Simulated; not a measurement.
The parent structure is AlNi in the CsCl type structure (space group Pm-3m, No. 221; not spin-polarised; relaxed with 0.1 eV smearing).

```xyz
2
Lattice="2.8935 0.0000 0.0000 0.0000 2.8935 0.0000 0.0000 0.0000 2.8935" Properties=species:S:1:pos:R:3 pbc="T T T"
Al     0.0000     0.0000     0.0000
Ni     1.4468     1.4468     1.4468
```

Cartesian axes are those of the cell as printed.

Computed with an electronic-structure code, PBE, PAW, cutoff 420 eV, scalar-relativistic without spin-orbit coupling.

Base values:

| Property | Value |
|---|---|
| Shortest interatomic distance | 2.506 Å |
| Pressure | 0.0 GPa |

Perturbation: compressive biaxial strain of 0.38 % in the plane normal to [110], as in epitaxy on a mismatched substrate; the out-of-plane cell vector and the atoms relax.

**Question.** Predict the new shortest interatomic distance, energy relative to the base, out-of-plane strain and pressure.

**Answer.** The shortest interatomic distance falls by 0.010 Å, from 2.506 Å to 2.496 Å; the energy goes up by 0.4 meV/atom; the out-of-plane strain comes out as +0.25 %; the pressure (mean of the normal stresses, compression positive) goes from zero to 0.8 GPa.

Stability against distortions was not tested. Seeded moments were not kept for the base. All final runs are without spin polarisation.
